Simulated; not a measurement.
Consider KZnF$_{3}$ in the cubic perovskite structure (space group Pm-3m, No. 221).

```xyz
5
Lattice="4.1275 0.0000 0.0000 0.0000 4.1275 0.0000 0.0000 0.0000 4.1275" Properties=species:S:1:pos:R:3 pbc="T T T"
K      0.0000     0.0000     0.0000
Zn     2.0637     2.0637     2.0637
F      2.0637     0.0000     2.0637
F      0.0000     2.0637     2.0637
F      2.0637     2.0637     0.0000
```

Cartesian axes are those of the cell as printed.

The values are results of Kohn–Sham DFT with the PBE functional, run with PAW and 420 eV plane waves, no spin-orbit coupling, not measurements.

Strains are applied to the cell and any free atomic positions relax; under biaxial strain the out-of-plane vector relaxes too.

One change was made to it. Results:

```csv
quantity,base,after
band gap,3.71 eV,3.67 eV
shortest interatomic distance,2.064 Å,2.054 Å
energy relative to the base (free energy F),0 meV/atom,+0.4 meV/atom
```

Problem. Which change produced these results?
A. biaxial strain +2.40 %, plane normal [001], relaxed out of plane
B. biaxial strain +0.60 %, plane normal [001], relaxed out of plane
C. biaxial strain +1.80 %, plane normal [001], relaxed out of plane

Solution. B, biaxial strain +0.60 %, plane normal [001], relaxed out of plane. For comparison, the band gap in the other runs: biaxial strain +2.40 %, plane normal [001], relaxed out of plane gives 3.55 eV; biaxial strain +1.80 %, plane normal [001], relaxed out of plane gives 3.59 eV.

Stability against distortions was not tested. Many cubic perovskites are stable only at high temperature; tilts and polar distortions were not tested.
